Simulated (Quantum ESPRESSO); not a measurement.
Quantum ESPRESSO 7.5, DFT, PBE, plane waves, SSSP 1.1.2 efficiency PBE: wurtzite ZnO, 4 atoms. Basis and mesh were picked for this test and aren't claimed converged.

```yaml
cell: 3.25, 3.25, 5.21 Å; 90, 90, 120°
task: scf
k mesh: 12×12×6
ecutwfc: 45 Ry
ecutrho: 360 Ry
occupations: smearing
smearing: gaussian
degauss: 0.005 Ry
conv_thr: 4e-09 Ry
tprnfor: true
tstress: false
diagonalization: cg
k-point pools (-nk): 16
mixing_mode: plain (default)
mixing_beta: 0.7 (default)
mixing_ndim: 8 (default)
k-points computed: 76
bands: 31
electrons: 52
G-vectors of the density: 37073
FFT grid: 45×45×60
symmetry_operations: 12
```

Hardware: AMD EPYC (Zen 5), 96 cores on 1 socket, no SMT, 12 L3 cache groups; 94 cores' worth of CPU time may be used.

Run on 16 ranks, it takes 4.9 s from launch to exit:

```bash
OMP_NUM_THREADS=1 mpirun -np 16 pw.x -nk 16 -in pw.in
```

From its output:

```
     Parallel version (MPI & OpenMP), running on      16 processor cores
     Number of MPI processes:                16
     Threads/MPI process:                     1
     K-points division:     npool     =      16
     Subspace diagonalization in iterative solution of the eigenvalue problem:
     a serial algorithm will be used
     Using Slab Decomposition
     number of atoms/cell      =            4
     number of electrons       =        52.00
     number of Kohn-Sham states=           31
     kinetic-energy cutoff     =      45.0000  Ry
     charge density cutoff     =     360.0000  Ry
     scf convergence threshold =      4.0E-09
     mixing beta               =       0.7000
     number of iterations used =            8  plain     mixing
     12 Sym. Ops. (no inversion) found ( 6 have fractional translation)
     number of k points=    76  Gaussian smearing, width (Ry)=  0.0050
     Dense  grid:    37073 G-vectors     FFT dimensions: (  45,  45,  60)
     Smooth grid:    13093 G-vectors     FFT dimensions: (  27,  27,  48)
     Estimated max dynamical RAM per process >      40.88 MB
     Estimated total dynamical RAM >     518.33 MB
...
     init_run     :      0.81s CPU      0.83s WALL (       1 calls)
     electrons    :      3.28s CPU      3.39s WALL (       1 calls)
     forces       :      0.05s CPU      0.06s WALL (       1 calls)

     Called by init_run:
     wfcinit      :      0.14s CPU      0.14s WALL (       1 calls)
     potinit      :      0.21s CPU      0.22s WALL (       1 calls)
     hinit0       :      0.45s CPU      0.45s WALL (       1 calls)

     Called by electrons:
     c_bands      :      2.43s CPU      2.47s WALL (      11 calls)
     sum_band     :      0.35s CPU      0.36s WALL (      11 calls)
     v_of_rho     :      0.31s CPU      0.36s WALL (      12 calls)
     newd         :      0.05s CPU      0.06s WALL (      12 calls)
     PAW_pot      :      0.10s CPU      0.10s WALL (      12 calls)
     mix_rho      :      0.02s CPU      0.02s WALL (      11 calls)

     Called by c_bands:
     init_us_2    :      0.04s CPU      0.04s WALL (     120 calls)
     ccgdiagg     :      1.82s CPU      1.86s WALL (      55 calls)
     wfcrot       :      0.59s CPU      0.59s WALL (      55 calls)

     Called by *cgdiagg:
     h_psi        :      1.95s CPU      1.98s WALL (    4570 calls)
     s_psi        :      0.16s CPU      0.17s WALL (    9085 calls)

     Called by h_psi:
     h_psi:calbec :      0.12s CPU      0.12s WALL (    4570 calls)
     vloc_psi     :      1.60s CPU      1.63s WALL (    4570 calls)
     add_vuspsi   :      0.20s CPU      0.20s WALL (    4570 calls)
     hs_1psi      :      1.52s CPU      1.55s WALL (    4515 calls)
     s_1psi       :      0.16s CPU      0.17s WALL (    4515 calls)

     General routines
     calbec       :      0.21s CPU      0.21s WALL (    9160 calls)
     fft          :      0.29s CPU      0.30s WALL (     165 calls)
     ffts         :      0.16s CPU      0.16s WALL (      23 calls)
     fftw         :      1.62s CPU      1.65s WALL (   14175 calls)
     interpolate  :      0.17s CPU      0.17s WALL (      12 calls)

     Parallel routines

     PWSCF        :      4.22s CPU      4.36s WALL
```

Times are wall-clock medians of two to five runs, from launch to exit, with nothing else on the machine. Processes are pinned to neighbouring cores unless said otherwise. The build: conda-forge: Open MPI 5.0, OpenMP, OpenBLAS 0.3.34 (pthreads), FFTW, ScaLAPACK, ELPA; another build can shift the numbers. Scratch files lie in a memory file system.

**Question.** What holds this run back, and which change relieves it on the same cores with the result kept within 1.0 meV/atom in energy, 10 meV/Å in forces (largest component)?

**Answer.** The largest part is FFTs of H·ψ (vloc_psi), 33 % of the time from launch to exit. One change that relieves it (others may too): going from diagonalization = cg, diago_david_ndim = 2 (default) to diagonalization = david (default), diago_david_ndim = 3, one of the fastest among the values tried that keep the result: 4.9 s to 3.4 s (1.5× as fast). The largest move is in FFTs of H·ψ (vloc_psi): 1.6 s to 0.82 s. SCF iterations go from 11 to 8. These two results differ by: energy equal as printed, forces (largest component) 0.35 meV/Å. Others tried: diago_david_ndim = 4, diagonalization = david (default) (3.4 s); diago_david_ndim = 2 (default), diago_full_acc = true, diagonalization = david (default) (3.5 s); diago_david_ndim = 2 (default), diago_thr_init = 1e-05, diagonalization = david (default) (3.5 s); diago_david_ndim = 2 (default), diagonalization = david (default) (3.6 s); diago_david_ndim = 2 (default), diagonalization = rmm-davidson, diago_rmm_ndim = 2 (4.0 s); diago_david_ndim = 2 (default), diagonalization = rmm-davidson (4.3 s); diago_david_ndim = 2 (default), diagonalization = rmm-davidson, diago_rmm_ndim = 6 (4.4 s); diago_david_ndim = 2 (default), diagonalization = rmm-davidson, diago_rmm_conv = true (4.5 s); diago_david_ndim = 2 (default), diagonalization = paro (4.9 s); diago_david_ndim = 2 (default), diagonalization = cg, diago_cg_maxiter = 5 (4.9 s); diago_david_ndim = 2 (default), diagonalization = rmm-paro (5.1 s).
